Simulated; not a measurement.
**(Cd,Mg)Se: CdMgSe2**

A 16-atom cell of (Cd,Mg)Se started in the wurtzite structure, site fractions Cd 0.500, Mg 0.500, short-range order 0.00 among the nearest mixed sites of the first mixed sublattice (0 is random, a negative value favours unlike neighbours), space group Pm at the end.

The mixing enthalpy is taken against the end members in the wurtzite type (which need not be the stable form of MgSe), relaxed in the same cell and mesh.

Level of theory: PBE (plane waves to 420 eV, PAW). Scalar-relativistic, without spin–orbit coupling; PBE gaps are too small against experiment. Its k-point mesh 3×4×4, Fermi–Dirac width 0.01 eV.

```
Property                                                                                               Result
----------------------------------------------------------  -------------------------------------------------
volume per atom                                                                                      28.31 Å³
Cd–Se bonds (within 1.22 times the sum of covalent radii)        2.677 Å on average, from 2.666 to 2.687 (16)
Mg–Se bonds (within 1.22 times the sum of covalent radii)        2.603 Å on average, from 2.589 to 2.614 (16)
mixing enthalpy per site of the mixed sublattice                                                        7 meV
departure of the mean lattice parameter from Vegard's line  under 0.15 %, inside the noise of the relaxations
PBE gap over the mesh and listed points off it                                                        1.41 eV
```

```yaml
crystal:
  lattice:
    - [8.63268, 0.00000, 0.00000]
    - [0.00000, 7.47337, -0.00015]
    - [0.00000, -0.00014, 7.01994]
  atoms:
    - { symbol: Cd, position: [0.99573, 0.33537, 0.00083] }
    - { symbol: Cd, position: [0.50427, 0.33537, 0.00083] }
    - { symbol: Cd, position: [0.25000, 0.82939, 0.00151] }
    - { symbol: Mg, position: [0.75000, 0.83335, 0.00231] }
    - { symbol: Cd, position: [0.25000, 0.16707, 0.49694] }
    - { symbol: Mg, position: [0.75000, 0.16273, 0.49837] }
    - { symbol: Mg, position: [0.50365, 0.66840, 0.49875] }
    - { symbol: Mg, position: [0.99635, 0.66840, 0.49875] }
    - { symbol: Se, position: [0.99287, 0.33754, 0.38274] }
    - { symbol: Se, position: [0.50713, 0.33754, 0.38274] }
    - { symbol: Se, position: [0.25000, 0.82363, 0.38358] }
    - { symbol: Se, position: [0.75000, 0.83412, 0.37336] }
    - { symbol: Se, position: [0.25000, 0.16806, 0.87928] }
    - { symbol: Se, position: [0.75000, 0.15633, 0.86876] }
    - { symbol: Se, position: [0.50704, 0.67135, 0.86963] }
    - { symbol: Se, position: [0.99296, 0.67135, 0.86963] }
```
